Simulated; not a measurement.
Take Nb in the bcc (W type) structure (space group Im-3m, No. 229; a = 3.3115 Å; relaxed with 0.1 eV smearing) as the base. Axes: x, y, z lie along the cube axes.

All numbers come from DFT with PBE, PAW potentials and a 420 eV plane-wave cutoff, no spin-orbit coupling.

Perturbation: tensor shear ε_yz = −1.16 % (engineering shear γ = -0.0232), atoms relaxed at fixed cell.

Q: Predict the stress tensor and what it implies for the stiffness.

A: Stress of the strained cell less that of the base (GPa, compression positive):
```
    0.1     0.0     0.0
    0.0     0.0     0.4
    0.0     0.4     0.0
```

Then −Δσ/γ with γ = 2ε = -0.0232 gives relaxed-ion elastic constants: C44 ≈ 15 GPa.

Whether these cells are dynamically stable was not tested. All final runs are without spin polarisation.
